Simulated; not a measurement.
C on the N site (C_N) in wurtzite AlN (start: the N site; 192-site cell, 2×2×1 shifted sampling). The numbers are results of PBE, PAW (plane waves to 420 eV), not measurements. Total energies of the localised charge states, counted from that of charge +1, and their image corrections (point charge with alignment); the host's valence-band maximum lies at 6.946 eV on the cells' energy zero and its gap is 4.03 eV.

```
charge         moment (μB)  E − E(first) (eV)  correction (eV)
------  ------------------  -----------------  ---------------
+1                     2.0              0.000            0.160
0                      1.0              7.211            0.000
−1      not spin-polarised             14.894            0.179
```

Problem. Derive the transition levels above the valence-band maximum and say which of them are thermodynamic.

Solution. A level is the Fermi energy at which two charges have equal formation energy: ε(q/q′) = [E(q′) + corr(q′) − E(q) − corr(q)] / (q − q′) − E_VBM.
ε(+1/0) = [(7.211 + 0.000) − (0.000 + 0.160)] / 1 − 6.946 = 0.10 eV
ε(0/−1) = [(14.894 + 0.179) − (7.211 + 0.000)] / 1 − 6.946 = 0.92 eV
Thermodynamic levels at least 0.1 eV inside the gap: (+1/0) at 0.10 eV; (0/−1) at 0.92 eV. They hold to tenths of an eV in this cell, so (+1/0) can't be told safely from the valence-band edge, while (0/−1) lies clearly in the gap. Charges with a result: +1, 0, −1. Others weren't obtained, and one of them could lie lower, also by skipping a charge. Flagged in the runs: a host whose relaxation on this sampling wasn't shown to rest.
